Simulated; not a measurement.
The parent structure is AlAs in the wurtzite structure (space group P6_3mc, No. 186; a = 4.005 Å, c = 6.589 Å; a model cell, its experimental status unchecked).

Computed with plane-wave PAW DFT at the r2SCAN level (unnamed code 500 eV), without spin-orbit coupling.

For the base:

The gap character is indirect, Γ → M. The gap between the host's bands comes out as 2.14 eV.

Modification: 0.641 electrons added to each cell, a density of 7.0×10^21 cm⁻³, with a uniform compensating background at fixed cell and a 300 K Fermi–Dirac width.

Problem. Predict the new gap character, Fermi level from band edge and gap between the host's bands.

Solution. The gap character becomes indirect, Γ → L–M (20 % along) (base: indirect, Γ → M); the Fermi level relative to the doped band's edge (positive inside the band; to 0.05 eV) amounts to +0.60 eV; the gap between the host's bands drops by 0.11 eV (2.14 eV → 2.03 eV).

Charged cell with a jellium background: band edges are those of the host's band count, energies are not comparable with the neutral cell, and many-body gap narrowing is missing. No phonon test of stability was made. This is not the structure that AlAs has at room temperature and ambient pressure.
